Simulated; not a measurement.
A self-consistent single point of Ni3Si (P4mm, 4 atoms in the cell) with the unnamed code.

Method: PBE (plane waves, PAW; the unnamed code).

```
Ni3Si
1.0
    3.52755     0.00000     0.00000
    0.00000     3.52755     0.00000
    0.00000     0.00000     3.52755
Si Ni
1 3
Direct
  0.00000   0.00000   0.01417
  0.00000   0.50000   0.50000
  0.50000   0.00000   0.50000
  0.50000   0.50000   0.00000
```

Reference input (self-consistent single point, DFT, PBE, plane waves, default PAW files): basis.ecutwfc = 420 eV; kpoints.mp_grid.grid = 9 9 9; hamiltonian.xc = pbe; hamiltonian.pseudopotentials = {kind: paw} (the program's default PAW files); scf.occupations.method = gaussian; scf.occupations.width = 0.1 eV. This run's input differs from it in these lines:

Unnamed-code input:
```diff
@@ -11,3 +11,3 @@
 basis:
-  ecutwfc: 420.0 eV
+  ecutwfc: 505.0 eV
 kpoints:
```

Log, with long lists cut:

```
SCF iter   1: F=—  HF=-18156.797524 eV  |F-HF|=—  |Δ(HF+E_count)|=         —  Δρ=3.50e-3  dr2=5.24e-3  ethr=1.77e-3  ⟨swp⟩=5.4  Hψ=9666  notcnv=0
all-band conjugate gradients solve this SCF's bands
preconditioner: auto → Kerker (q_TF=auto, 2.858 Å⁻¹)
SCF iter   2: F=—  HF=-18156.796498 eV  |F-HF|=—  |Δ(HF+E_count)|=   1.03e-3  Δρ=2.02e-3  dr2=2.14e-3  ethr=9.04e-6  ⟨swp⟩=1.9  Hψ=4879  notcnv=0
SCF iter   3: F=—  HF=-18156.796086 eV  |F-HF|=—  |Δ(HF+E_count)|=   4.12e-4  Δρ=4.71e-4  dr2=1.96e-4  ethr=3.68e-6  ⟨swp⟩=2.2  Hψ=3210  notcnv=0
SCF iter   4: F=—  HF=-18156.796039 eV  |F-HF|=—  |Δ(HF+E_count)|=   4.69e-5  Δρ=3.53e-4  dr2=2.96e-5  ethr=3.38e-7  ⟨swp⟩=2.0  Hψ=4039  notcnv=0
SCF iter   5: F=—  HF=-18156.796028 eV  |F-HF|=—  |Δ(HF+E_count)|=   1.15e-5  Δρ=4.81e-5  dr2=4.82e-7  ethr=5.10e-8  ⟨swp⟩=2.0  Hψ=4098  notcnv=0
SCF iter   6: F=—  HF=-18156.796028 eV  |F-HF|=—  |Δ(HF+E_count)|=   1.21e-7  Δρ=1.95e-5  dr2=1.50e-7  ethr=1.72e-10  ⟨swp⟩=9.0  Hψ=14171  notcnv=0
SCF iter   7: F=-18156.796028 eV  HF=-18156.796028 eV  |F-HF|=2.98e-8  |Δ(HF+E_count)|=   1.55e-8  Δρ=8.95e-6  dr2=3.16e-8  ethr=1.72e-10  ⟨swp⟩=4.1  Hψ=9441  notcnv=0
SCF 1 converged in 7 iterations: F = -18156.796028 eV  dr2 = 3.16e-8
Free energy (F): -18156.796028 eV
Internal energy: -18156.785322 eV  (E = F + TS)
E sigma→0 (E₀):  -18156.790675 eV
Entropy (-TS):   -0.010706 eV (-2.676 meV/atom)
Fermi energy:    17.116589 eV
--- Forces (eV/Å), atoms counted from 1 ---
  atom   1  Si    -0.00000000     0.00000000    -0.22873653
  atom   2  Ni     0.00000000     0.00000000     0.12334993
  atom   3  Ni     0.00000000     0.00000000     0.12334993
  atom   4  Ni     0.00000000     0.00000000    -0.01795374
--- Stress (GPa, compression-positive) ---
       -3.610505       0.000000      -0.000000
        0.000000      -3.610505       0.000000
       -0.000000       0.000000      -3.558738
  P = ⅓ Tr σ = -3.5932 GPa (-35.932 kbar)
  The stress holds the Pulay correction. Without it, at fixed plane waves, as pw.x and ABINIT print it: P = -3.6377 GPa
```

The run converged in 7 iterations. Against the reference run the free energy falls by 1.3 meV/atom, the pressure hardly changes (-3.58 to -3.59 GPa) and the largest force stays at 0.229 eV/Å.

The starting cell has typed, rounded lattice constants, without a prior relaxation at this level. Its lattice was rescaled by up to half a per cent. One atom was moved a little off its site on purpose. Spin polarisation is off. The unnamed code's pressure includes its estimate of the finite-basis (Pulay) stress.
